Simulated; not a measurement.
The complex W vacancy + Cu on the W site in bcc W (the W site; W 2.76 Å away) and its isolated parts, neutral cells.

These are PBE, PAW (plane waves to 420 eV) values and carry that method's errors. Details: 54-site cell; 4×4×4 shifted k-points; no spin–orbit coupling; no Hubbard U; energies good to tenths of an eV; the relaxation kept the symmetry of the starting site.

| defect | charge | E_f, elements as references (eV) |
|---|---|---|
| W vacancy | 0 | 3.11 |
| Cu on the W site | 0 | 1.26 |

Question: Is the complex bound, by how much, and in which charge state?

Answer: The complex has charge 0 and E_f = 4.31 eV: 3.11 + 1.26 − (4.31) = 0.06 eV, within the error of this cell, so no clear binding.
